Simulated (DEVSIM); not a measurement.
System: abrupt In0.49Ga0.51P p-n junction, at 300 K.

Layer 1 from the left is In0.49Ga0.51P, thickness (μm) 0.260, Na (cm⁻³) 9e17, τn (s) 3.6e-9, τp (s) 3.6e-9. Layer 2 from the left is In0.49Ga0.51P, thickness (μm) 1.80, Nd (cm⁻³) 2.5e13, τn (s) 3.6e-9, τp (s) 3.6e-9.

Left contact: ohmic. Right contact: ohmic. Voltage is applied to the left contact. Recombination: SRH at mid-gap, radiative. Mobility is μmin + (μ − μmin)/(1 + (N/Nref)^α).

The device is made up for the run: typed textbook-type constants, with dimensions and the other settings drawn at random. Values at 300 K.

In0.49Ga0.51P: gap (eV) 1.89, affinity (eV) 4, permittivity 11.8, Nc (cm⁻³) 9e17, Nv (cm⁻³) 1.3e19, μn (cm²/Vs) 1500, μp (cm²/Vs) 80, μn,min 400, μp,min 15, Nref,n 2e16, Nref,p 1.5e17, αn 0.7, αp 0.8, B (cm³/s) 1e-10.

Simulated with DEVSIM: 1D drift-diffusion, Boltzmann statistics, complete ionisation; no tunnelling, impact ionisation, image-force lowering or self-heating.

Q: What does the simulation give for the potential step across the device at zero bias, the dark forward voltage at 1 A/cm², the largest field in the device at zero bias, the dark forward voltage at 100 A/cm²?

A: potential step across the device at zero bias 1.550 V; dark forward voltage at 1 A/cm² 1.380 V; largest field in the device at zero bias 52000 V/cm; dark forward voltage at 100 A/cm² 1.731 V.
